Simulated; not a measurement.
Worked example: self-consistent single point of LaCuO₂ (R3m, 4 atoms in the cell) in the unnamed code

Method: PBEsol, default PAW files made with PBE (plane waves; the unnamed code).

The input file:

Unnamed-code input:
```yaml
# LaCuO2
crystal:
  lattice:
    - [1.92851300, 1.11342700, 5.65017000]
    - [-1.92851300, 1.11342700, 5.65017000]
    - [0.00000000, -2.22685600, 5.65017000]
  atoms:
    - { symbol: La, position_ang: [-0.00000000, -0.00000101, 8.52525900] }
    - { symbol: Cu, position_ang: [0.00000000, 0.00000000, 0.00000000] }
    - { symbol: O, position_ang: [0.00000000, -0.00000021, 1.80351731] }
    - { symbol: O, position_ang: [0.00000000, -0.00000179, 15.14699269] }
basis:
  ecutwfc: 420.0 eV
kpoints:
  mp_grid: { grid: [8, 8, 8] }
hamiltonian:
  xc: pbesol
  pseudopotentials: { kind: paw }
scf:
  occupations: { method: fixed }
output:
  forces: true
  eigenvalues: true
  stress: true
```

The program printed (abridged):

```
WARN dft: RAYON_NUM_THREADS=1 ignored (pool sized by the plan → 1); use --threads N
basis.fft_grid_basis auto: the FFT boxes are laid along the combinations [[1, 0, -1], [0, 1, -1], [0, 0, 1]] of the cell's own vectors, 3.857, 3.857 and 6.073 …
Pseudopotentials: kind: paw
Pseudopotential: La, paw, valence charge 11
Pseudopotential: Cu, paw, valence charge 19
Pseudopotential: O, paw, valence charge 6
Crystal: 4 atoms, lattice volume = 72.794 Å³
Basis set: ecut = 420 eV, 1417 PW (Γ), FFT grids on a1−a3, a2−a3, a3, exchange–correlation on 54×54×90 points (8 copies of the dense FFT grid, shifted against one another)
Bands: 26, of which v1, the nominal top of the filled ones, is band 21 counted from 1 (20 counted from 0)
Symmetry: 6 space group operations
Space group: R3m (ITA 160), of the structure as read, at distance tolerance 4.2e-5 Å
k-points: 65 of 512 (time reversal used)
PAW frozen core: La, regenerated for the run's functional, and the local potential with it
PAW frozen core: Cu, regenerated for the run's functional, and the local potential with it
PAW frozen core: O, regenerated for the run's functional, and the local potential with it
Initial density: superposition of atomic densities (neutral atoms: chi_scale 0, normalization atom), corrected by the library's trained network
Initial wavefunctions: pseudopotential atomic-orbital guess
Eigensolver: davidson
Functional: x = pbesol(κ = 0.804, μ = 0.12345679012345678), c = pbesol(β = 0.046)
SCF iter   1: F=—  HF=-13875.875583 eV  |F-HF|=—  |Δ(HF+E_count)|=         —  Δρ=1.51e-2  dr2=1.41e-1  ethr=1.77e-3  ⟨swp⟩=4.3  Hψ=5894  notcnv=0  defer=137
all-band conjugate gradients solve this SCF's bands
preconditioner: auto → Resta (q_TF=auto, 2.489 Å⁻¹)
SCF iter   2: F=—  HF=-13875.849783 eV  |F-HF|=—  |Δ(HF+E_count)|=   2.58e-2  Δρ=6.79e-3  dr2=2.17e-2  ethr=3.36e-4  ⟨swp⟩=2.5  Hψ=3213  notcnv=0  defer=184
SCF iter   3: F=—  HF=-13875.845482 eV  |F-HF|=—  |Δ(HF+E_count)|=   4.30e-3  Δρ=3.35e-3  dr2=4.96e-3  ethr=5.17e-5  ⟨swp⟩=2.9  Hψ=3175  notcnv=0  defer=193
SCF iter   4: F=—  HF=-13875.844651 eV  |F-HF|=—  |Δ(HF+E_count)|=   8.31e-4  Δρ=9.28e-4  dr2=6.53e-4  ethr=1.18e-5  ⟨swp⟩=2.0  Hψ=2255  notcnv=0  defer=188
SCF iter   5: F=—  HF=-13875.844646 eV  |F-HF|=—  |Δ(HF+E_count)|=   5.82e-6  Δρ=1.98e-4  dr2=5.31e-5  ethr=1.55e-6  ⟨swp⟩=2.4  Hψ=2831  notcnv=0  defer=194
SCF iter   6: F=—  HF=-13875.844650 eV  |F-HF|=—  |Δ(HF+E_count)|=   4.51e-6  Δρ=1.95e-4  dr2=2.54e-5  ethr=1.26e-7  ⟨swp⟩=2.1  Hψ=2889  notcnv=0  defer=147
SCF iter   7: F=—  HF=-13875.844646 eV  |F-HF|=—  |Δ(HF+E_count)|=   4.02e-6  Δρ=3.78e-5  dr2=1.13e-6  ethr=6.05e-8  ⟨swp⟩=2.0  Hψ=2564  notcnv=0  defer=177
SCF iter   8: F=—  HF=-13875.844647 eV  |F-HF|=—  |Δ(HF+E_count)|=   5.08e-7  Δρ=2.19e-5  dr2=3.37e-7  ethr=2.69e-9  ⟨swp⟩=2.1  Hψ=2384  notcnv=0  defer=127
SCF iter   9: F=-13875.844647 eV  HF=-13875.844647 eV  |F-HF|=1.97e-8  |Δ(HF+E_count)|=   6.61e-8  Δρ=5.93e-6  dr2=2.04e-8  ethr=2.38e-10  ⟨swp⟩=9.9  Hψ=8974  notcnv=0
SCF 1 converged in 9 iterations: F = -13875.844647 eV  dr2 = 2.04e-8
SCF converged after 9 iterations
Free energy (F): -13875.844647 eV
Harris-Foulkes:  -13875.844647 eV  (|F-HF|=1.97e-8)
Internal energy: -13875.844647 eV  (E = F + TS)
E sigma→0 (E₀):  -13875.844647 eV
Fermi energy:    7.815221 eV
--- Per-component energies (eV) ---
  E_band       = -566.866058
  E_kinetic    = 839.334906
  E_local      = -7001.618569  (includes V_loc(G=0)·N_el)
  E_nonlocal   = 590.724004
  E_hartree    = 3021.611096
  E_xc         = -371.225390
  E_vxc        = -447.083802  (∫ρ·V_xc dr)
  E_paw        = -7263.161345  (= ΣΔE_a)
  E_vpaw       = -591.462535  (= ΣTr[D̂ρ^β])
  E_aug_tail   = 0.005034  (compensation charges beyond the density's cutoff)
  E_ewald      = -3691.960671
  E_core_change = 0.446287  (= ΣΔE_core)
  E_smearing   = -0.000000  (= −TS)
  E_closure    = -0.000000  (closes the sum)
  Σ components = -13875.844647   (vs F -13875.844647, Δ=0.00e0)
--- Forces (eV/Å), atoms counted from 1 ---
  atom   1  La     0.00000000     0.00000002    -0.37387762
  atom   2  Cu     0.00000000    -0.00000001     0.16168545
  atom   3  O      0.00000000    -0.00000001     0.08565928
  atom   4  O      0.00000000    -0.00000001     0.12650114
  max |Σ_I F_I| component: 3.17e-5 eV/Å
--- Stress (GPa, compression-positive) ---
       -2.692268       0.000000       0.000000
        0.000000      -2.692268       0.000000
        0.000000       0.000000      -3.665055
  P = ⅓ Tr σ = -3.0165 GPa (-30.165 kbar)
  The stress holds the Pulay correction. Without it, at fixed plane waves, as pw.x and ABINIT print it: P = -3.3803 GPa
--- Band table (eV; the first three rows and the last of 65) ---
  k-point 0: bands = ["-102.9649", "-60.7348", "-60.3936", "-60.3936", "-22.9878", "-9.8820", "-9.4181", "-6.3325", "-6.3325", "-5.6789", "2.4095", "3.6741", "3.6741", "4.9579", "5.6858", "5.8826", "5.8826", "6.7025", "6.7025", "7.1534", "7.1534", [...]
  k-point 1: bands = ["-102.9650", "-60.7348", "-60.3936", "-60.3936", "-22.9646", "-9.8773", "-9.5853", "-6.3812", "-6.1890", "-5.7967", "2.5485", "3.7939", "3.8041", "4.9739", "5.4347", "5.7767", "6.0641", "6.6973", "6.7323", "7.2127", "7.2375", [...]
  k-point 2: bands = ["-102.9650", "-60.7348", "-60.3937", "-60.3936", "-22.9076", "-10.1927", "-9.5675", "-6.4948", "-6.2973", "-5.7079", "2.8986", "4.0528", "4.1223", "4.7473", "5.2719", "5.5307", "6.3765", "6.7306", "6.7982", "7.4031", "7.4487", [...]
  k-point 64: bands = ["-102.9649", "-60.7348", "-60.3936", "-60.3936", "-22.9870", "-10.0737", "-9.1880", "-6.3337", "-6.3337", "-5.7512", "3.2185", "3.8791", "4.0192", "4.0192", "5.0028", "5.0028", "5.9348", "6.7144", "6.7144", "7.8152", "7.8152", [...]
```

The run converged in 9 iterations.

The starting cell comes from a database of computed structures (which also holds hypothetical and non-ambient phases and stackings), without a prior relaxation at this level. Its lattice was rescaled by up to half a per cent. One atom was moved a little off its site on purpose. With a pressure of about -3 GPa the cell is away from its equilibrium volume at this level. The unnamed code's pressure includes its estimate of the finite-basis (Pulay) stress.
